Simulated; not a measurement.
# Response to strain in Lu

Start from Lu in the hcp (Mg type) structure (space group P6_3/mmc, No. 194; a = 3.443 Å, c = 5.367 Å; relaxed with 0.1 eV smearing). Axes: x lies along a and z along c of the hexagonal cell.

Strains are applied to the cell and any free atomic positions relax.

Computed with PBEsol, no spin-orbit coupling.

Notes on the quantities. energy relative to the base: free energy F.

```
variant                      shortest interatomic distance  energy relative to the base
---------------------------  -----------------------------  ---------------------------
base                                               3.340 Å                   0 meV/atom
tensor shear ε_xz = +0.29 %                        3.332 Å                +0.1 meV/atom
tensor shear ε_xz = +1.71 %                        3.295 Å                +3.4 meV/atom
tensor shear ε_xz = +0.57 %                            ___                          ___
tensor shear ε_xz = +2.00 %                        3.287 Å                +4.6 meV/atom
tensor shear ε_xz = +1.43 %                        3.302 Å                +2.4 meV/atom
tensor shear ε_xz = +1.14 %                        3.308 Å                +1.5 meV/atom
tensor shear ε_xz = +0.86 %                        3.316 Å                +0.9 meV/atom
```

### Question
What belongs in the blanks?

### Answer

- tensor shear ε_xz = +0.57 %, shortest interatomic distance: 3.324 Å
- tensor shear ε_xz = +0.57 %, energy relative to the base: +0.4 meV/atom

No phonon test of stability was made.
